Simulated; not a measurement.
**Response to strain in BAs**

The reference is BAs in the zinc blende structure (space group F-43m, No. 216; a = 4.732 Å).

Strains are applied to the cell and any free atomic positions relax.

The values are results of plane-wave PAW DFT at the LDA level (unnamed code 420 eV), spin-orbit coupling left out, not measurements.

Notes on the quantities. energy relative to the base: free energy F.

| change | energy relative to the base | shortest interatomic distance | electron mass | band gap |
|---|---|---|---|---|
| base | 0 meV/atom | 2.049 Å | 1.3 mₑ along k, 0.22 mₑ across (off the special points) | 1.11 eV |
| isotropic strain −3.00 % | +54 meV/atom | 1.988 Å | 1.1 mₑ along k, 0.21 mₑ across (off the special points) | 1.02 eV |
| isotropic strain −2.50 % | +37 meV/atom | 1.998 Å | 1.1 mₑ along k, 0.21 mₑ across (off the special points) | 1.04 eV |
| isotropic strain −2.00 % | +23 meV/atom | 2.008 Å | 0.96 mₑ along k, 0.21 mₑ across (off the special points) | 1.05 eV |
| isotropic strain −1.50 % | +13 meV/atom | 2.018 Å | 1.1 mₑ along k, 0.21 mₑ across (off the special points) | 1.07 eV |
| isotropic strain −0.50 % | +1.4 meV/atom | 2.039 Å | 1.3 mₑ along k, 0.21 mₑ across (off the special points) | 1.10 eV |
| isotropic strain +1.00 % | +5.3 meV/atom | 2.070 Å | 1.1 mₑ along k, 0.22 mₑ across (off the special points) | 1.13 eV |
| isotropic strain +1.50 % | +12 meV/atom | 2.080 Å | 1.1 mₑ along k, 0.22 mₑ across (off the special points) | 1.15 eV |
| isotropic strain +2.50 % | +32 meV/atom | 2.100 Å | 1.1 mₑ along k, 0.22 mₑ across (off the special points) | 1.17 eV |
| isotropic strain +3.00 % | +45 meV/atom | 2.111 Å | 1.1 mₑ along k, 0.22 mₑ across (off the special points) | 1.18 eV |

Masses are band curvatures over ±0.01 Å⁻¹ around the edge. Along k means along the line from Γ to the band edge. The edge is taken at the lowest of the sampled k-points, not at the exact minimum, so the scatter of the mass along k between rows is a sampling effect and not a response to strain. Stability against distortions was not tested.
